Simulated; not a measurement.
GaN (rock salt type) under epitaxial strain on (001)

In-plane vectors held, the normal and the atoms relaxed at PBE; strains carry about 0.1 % of mesh error. GaN and the materials whose in-plane lattices it takes are all held in the rock salt type, stable or not (ZnO is normally wurtzite).

Levels used, each named beside its values: PBE (plane waves to 420 eV, PAW); r2SCAN (plane waves to 500 eV, PAW); PBE with spin-orbit coupling (plane waves to 420 eV, PAW); HSE06 (plane waves to 420 eV, PAW); HSE06 with spin-orbit coupling (plane waves to 420 eV, PAW). Geometries and values that name no level are of the first. Values not marked SOC have no spin–orbit coupling; PBE gaps are too small against experiment. HSE06 ran on meshes of its own (7×7×5, 6×6×4, 6×6×5); its edges and gaps are taken over the mesh and over extra points off it, mostly where PBE has its edges.

```
in-plane lattice of  strain a1 (%)  strain a2 (%)  strain along the normal (%)  PBE gap (eV)  HSE06 gap (eV)  HSE06+SOC gap (eV)
-------------------  -------------  -------------  ---------------------------  ------------  --------------  ------------------
VN                           -3.60          -3.60                        +4.03          0.32            1.58                   –
MgO                          -0.34          -0.34                        +0.34          0.40            1.62                1.62
ZnO                          +1.45          +1.45                        -1.37          0.15            1.34                1.34
TiC                          +1.52          +1.52                        -1.44          0.13            1.33                   –
TaN                          +3.54          +3.54                        -3.17          0.00            1.04                   –
NbN                          +3.65          +3.65                            ?          0.00            1.03                   –
```

**Question.** Some entries are withheld; supply them.

**Answer.** 
- NbN, strain along the normal (%): -3.26
